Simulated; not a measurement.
# Response to strain in Au

The parent structure is Au in the fcc (Cu type) structure (space group Fm-3m, No. 225; a = 4.124 Å; relaxed with 0.1 eV smearing). Axes: x, y, z lie along the cube axes.

Strains are applied to the cell and any free atomic positions relax; under biaxial strain the out-of-plane vector relaxes too; under stress the whole cell relaxes.

The values are results of r2SCAN, without spin-orbit coupling, earlier PAW set, not measurements.

Notes on the quantities. pressure: mean of the normal stresses, compression positive; energy relative to the base: free energy F.

```csv
variant,pressure,volume per atom,energy relative to the base
base,0.0 GPa,17.54 Å³,0 meV/atom
"biaxial strain +2.67 %, plane normal [001], relaxed out of plane",-0.6 GPa,(withheld),+2.8 meV/atom
"biaxial strain −0.76 %, plane normal [110], relaxed out of plane",0.4 GPa,17.50 Å³,+0.5 meV/atom
"biaxial strain +2.61 %, plane normal [111], relaxed out of plane",-1.5 GPa,17.79 Å³,+6.5 meV/atom
isotropic strain −1.51 %,8.0 GPa,16.76 Å³,+19 meV/atom
isotropic strain +4.17 %,-13.0 GPa,19.83 Å³,+107 meV/atom
uniaxial strain ε_xx = +1.12 %,-1.6 GPa,17.74 Å³,+1.1 meV/atom
uniaxial strain ε_xx = +5.99 %,(withheld),18.59 Å³,+28 meV/atom
uniaxial strain ε_zz = +0.20 %,-0.3 GPa,17.58 Å³,0.0 meV/atom
"uniaxial stress, 0.5 GPa compression along x",–,17.52 Å³,+0.7 meV/atom
```

Task: What belongs in the blanks?

Result: 
- biaxial strain +2.67 %, plane normal [001], relaxed out of plane, volume per atom: 17.62 Å³
- uniaxial strain ε_xx = +5.99 %, pressure: -7.4 GPa

Stability under load was not tested beyond the relaxation.
